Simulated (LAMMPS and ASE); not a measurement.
Interatomic potentials scored against PBE on 6 thermal frames of a melt or glass made from Ge (diamond structure), 64 atoms, from CHGNet MD at 1090 K and 0 GPa (started from the melt; by its diffusion the run was liquid).

Reference: DFT, PBE, plane waves, the unnamed code's soft norm-conserving pseudopotentials, run with the unnamed code at one k-point, whose own sampling error enters the misses (most for metals); rms force 0.70 eV/Å, static pressure 0.9 GPa, which carries the basis error of a finite cutoff. Potentials ran in LAMMPS and ASE. The frames were drawn by CHGNet 0.3.0, which favours it. The MPtrj networks were trained on PBE and PBE+U, and their training set holds relaxations of crystals, many of these compositions among them. Potentials trained on another functional, or fitted to measurement, also carry the gap between that and the reference.

- SNAP Ge_Zuo_JPCA2020.quadratic.snap: classical MD, LAMMPS pair style snap, file Ge_Zuo_JPCA2020.quadratic.snap
- CHGNet 0.3.0: CHGNet 0.3.0, trained on MPtrj (PBE and PBE+U)
- SevenNet-0: SevenNet-0, trained on MPtrj
- SevenNet-l3i5: SevenNet-l3i5, trained on MPtrj
- Ge.tersoff: classical MD, LAMMPS pair style tersoff, file Ge.tersoff (fitted for germanene, a single sheet, so the liquid lies far outside its domain)
- SNAP Ge_Zuo_JPCA2020.snap: classical MD, LAMMPS pair style snap, file Ge_Zuo_JPCA2020.snap
- fitted Lennard-Jones: Lennard-Jones 12-6 pair potential, with sigma and epsilon fitted to these very forces
- CHGNet r2SCAN: CHGNet transfer-learned on r2SCAN data
- SiCGe.tersoff-Si(D)-Ge: classical MD, LAMMPS pair style tersoff, file SiCGe.tersoff (SiCGe.tersoff-Si(D)-Ge)

| potential | force RMSE (eV/Å) | RMSE over rms force | force correlation | relative energy RMSE (meV/atom) | static pressure miss (GPa) |
|---|---|---|---|---|---|
| SNAP Ge_Zuo_JPCA2020.quadratic.snap | 0.30 | 0.43 | 0.93 | 6.1 | +2.6 |
| CHGNet 0.3.0 | 0.35 | 0.50 | 0.93 | 6.0 | -1.3 |
| SevenNet-0 | 0.21 | 0.30 | 0.96 | 5.4 | -0.9 |
| SevenNet-l3i5 | 0.20 | 0.28 | ___ | 4.6 | -1.1 |
| Ge.tersoff | 2.6 | 3.66 | 0.46 | 32 | -25.7 |
| SNAP Ge_Zuo_JPCA2020.snap | 0.42 | 0.60 | 0.83 | 20 | ___ |
| fitted Lennard-Jones | 0.28 | 0.39 | 0.92 | 10 | +1.3 |
| CHGNet r2SCAN | 0.59 | 0.84 | 0.58 | 7.0 | ___ |
| SiCGe.tersoff-Si(D)-Ge | 2.0 | 2.88 | 0.62 | 19 | -13.7 |

Task: Some entries are withheld; supply them.

Result: 
- CHGNet r2SCAN, static pressure miss (GPa): -3.4
- SNAP Ge_Zuo_JPCA2020.snap, static pressure miss (GPa): +6.3
- SevenNet-l3i5, force correlation: 0.96
